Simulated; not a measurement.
Functionals compared on NH3 on the 1x1 (100) surface of rock-salt MgO (cut with top plane Mg + O), one in a 2x2 cell, started at the site 'top Mg', in the program (plane waves, PAW). The structure was relaxed with PBE; the other rows are single points on it, each with its references at the same level. Cutoff 420 eV (500 eV for r2SCAN). All four functionals used the same k-mesh.

Host crystal: rock-salt MgO, with a band gap (PBE, scalar-relativistic without spin-orbit coupling).

Slab: 36 atoms, 6.4 Å thick at the start under the adsorbate (thin: gaps and levels are the slab's own); k 3x3x1, smearing 0.01 eV, dipole-corrected; 16 atoms held, the rest relaxed; symmetry of the start imposed; no spin, no spin-orbit, no U, no dispersion correction. At the end it is bonded to Mg. In PBE it is, or lies within 0.03 eV of, the lowest of the starts that converged. These notes are the PBE run's. Adsorption energies are against NH3(g). A negative adsorption energy means that the adsorbate is more stable on the surface than in its reference.

```tsv
functional	adsorption energy (eV)	rough cost of the single point
PBE	-0.38	–
RPBE	-0.21	roughly 80 core-seconds
r2SCAN	-0.52	around 2.9 core-minutes (rough)
HSE06	-0.40	around 40 core-minutes (rough)
```

The program is a quantum-chemistry and plane-wave code.
